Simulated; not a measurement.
System: BaAl4 (I4/mmm, No. 139). Method: r²SCAN (plane waves, PAW).

Output (set-up and result lines):

```
Relaxation: its limit of steps is 80 (relax.max_steps)
Crystal: 5 atoms, lattice volume = 122.850 Å³
Basis set: ecut = 560 eV, 3647 PW (Γ), FFT grids on a1+a3, a2+a3, a3, exchange–correlation on 108×108×162 points (27 copies of the dense FFT grid, shifted against one another)
Bands: 16, of which v1, the nominal top of the filled ones, is band 11 counted from 1 (10 counted from 0)
Symmetry: 16 space group operations
Space group: I4/mmm (ITA 139), of the structure as read, at distance tolerance 5.0e-5 Å
k-points: 480 of 5832
Functional: x = r2scan, c = r2scan; τ floored in thin density (d = 2e-4 eV/Å³)
SCF iter   1: F=—  HF=-8127.382594 eV  |F-HF|=—  |Δ(HF+E_count)|=         —  Δρ=3.51e-3  dr2=2.51e-2  dr2_τ=1.47e-2
SCF iter   2: F=—  HF=-8127.481202 eV  |F-HF|=—  |Δ(HF+E_count)|=   9.86e-2  Δρ=2.58e-3  dr2=1.55e-2  dr2_τ=1.81e-4
  ...
SCF 1 converged in 7 iterations: F = -8127.480121 eV  dr2 = 5.18e-9
Crystal: 5 atoms, lattice volume = 122.850 Å³
Basis set: ecut = 560 eV, 3663 PW (Γ), FFT grids on a1+a3, a2+a3, a3, exchange–correlation on 108×108×162 points (27 copies of the dense FFT grid, shifted against one another)
Initial density: handed on by an earlier stage of this run
SCF 2 converged in 5 iterations: F = -8127.480530 eV  dr2 = 2.56e-8
Crystal: 5 atoms, lattice volume = 122.850 Å³
SCF 3 converged in 4 iterations: F = -8127.480788 eV  dr2 = 4.12e-8
Crystal: 5 atoms, lattice volume = 122.850 Å³
SCF iter   4: F=—  HF=-8127.480787 eV  |F-HF|=—  |Δ(HF+E_count)|=  1.20e-10  Δρ=1.72e-7  dr2=9.13e-11  dr2_τ=8.93e-13
SCF iter   5: F=-8127.480787 eV  HF=-8127.480787 eV  |F-HF|=9.09e-13  |Δ(HF+E_count)|=  3.64e-12  Δρ=3.83e-8  dr2=4.08e-12  dr2_τ=6.48e-14
SCF 4 converged in 5 iterations: F = -8127.480787 eV  dr2 = 4.08e-12
SCF converged after 5 iterations
Free energy (F): -8127.480787 eV
Internal energy: -8127.470836 eV  (E = F + TS)
E sigma→0 (E₀):  -8127.475811 eV
Fermi energy:    6.986900 eV
--- Forces (eV/Å), atoms counted from 1 ---
  atom   1  Ba     0.00000000     0.00000000     0.00000000
  atom   2  Al     0.00000000    -0.00000000     0.00000000
  atom   3  Al     0.00000000    -0.00000000     0.00000000
  atom   4  Al    -0.00000000     0.00000000     0.00105524
  atom   5  Al    -0.00000000    -0.00000000    -0.00105524
--- Stress (GPa, compression-positive) ---
       -1.960036       0.000000      -0.000000
        0.000000      -1.960036      -0.000000
        0.000000      -0.000000      -1.961348
  P = ⅓ Tr σ = -1.9605 GPa (-19.605 kbar)
```

Write an input file that produces this run.

Several could match; the one computed here: 
Input:
```yaml
crystal:
  lattice:
    - [-2.3133762874, 2.3133762874, 5.7387985894]
    - [2.3133762874, -2.3133762874, 5.7387985894]
    - [2.3133762874, 2.3133762874, -5.7387985894]
  atoms:
    - { symbol: Ba, position: [0.0, 0.0, 0.0] }
    - { symbol: Al, position: [0.75, 0.25, 0.5] }
    - { symbol: Al, position: [0.25, 0.75, 0.5] }
    - { symbol: Al, position: [0.3806036166, 0.3806036166, 0.0] }
    - { symbol: Al, position: [0.6193963834, 0.6193963834, 0.0] }
basis:
  ecutwfc: 560
  ecutrho_ratio: 4
  xc_grid: 3
kpoints:
  mp_grid: { grid: [18, 18, 18] }
hamiltonian:
  xc: r2scan
  dispersion: none
  pseudopotentials: { kind: paw }
scf:
  occupations: { method: fermi_dirac, width: 0.05 }
output:
  forces: true
  stress: true
  eigenvalues: true
relax:
  f_tol: 0.004
  escape_saddle: false
  max_steps: 80
  cell: { stress_tol: 0.02, fix: [volume] }
```

The cell is one volume of an energy–volume scan, off the minimum.

The PAW data were made under PBE.

Note: the volume lies 8 % above that of the published cell.
